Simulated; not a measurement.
## Cu on the 1x1 (10-10) surface of wurtzite ZnO (cut with top plane O + Zn), one in a 1x1 cell, started at the site 'bridge Zn-Zn (span 3.3 Å) #2'

Host crystal: wurtzite ZnO, with a band gap (PBE, scalar-relativistic without spin-orbit coupling).

These are PBE (plane waves to 420 eV, PAW) values and carry that method's errors.

Set-up: 17 atoms, 9.4 Å thick at the start under the adsorbate (thin: gaps and levels are the slab's own); mesh 6x4x1; 0.01 eV smearing; dipole correction on; 8 atoms held, the rest relaxed; no symmetry held; spin-polarised, no spin-orbit, no U, no dispersion correction. The starting moment vanished. At the end it is bonded to O + 2 Zn. In PBE it is, or lies within 0.03 eV of, the lowest of the starts that converged.

| Item | Value |
|---|---|
| adsorption energy against an atom of fcc Cu | 1.59 eV |
| gap of the slab | none: with an odd number of electrons and no moment, it is a metal |
| change of the step from the bottom to the top vacuum level, against the clean slab | -0.56 eV |
| energy released by relaxation | 0.69 eV |
| height of the binding atom over the mean of the host atoms within 0.3 Å of the top one | 1.434 Å |
| magnetic moment of the cell | 0.00 μB |
| nearest host atoms of the binding atom | O at 1.93 Å, Zn at 2.49 Å, Zn at 2.94 Å |
| largest move of a host atom | 0.45 Å |
| note | in the relaxation the adsorbate left its starting site by 1.2 Å |
| cost | roughly 15 core-minutes |

A negative adsorption energy means that the adsorbate is more stable on the surface than in its reference.
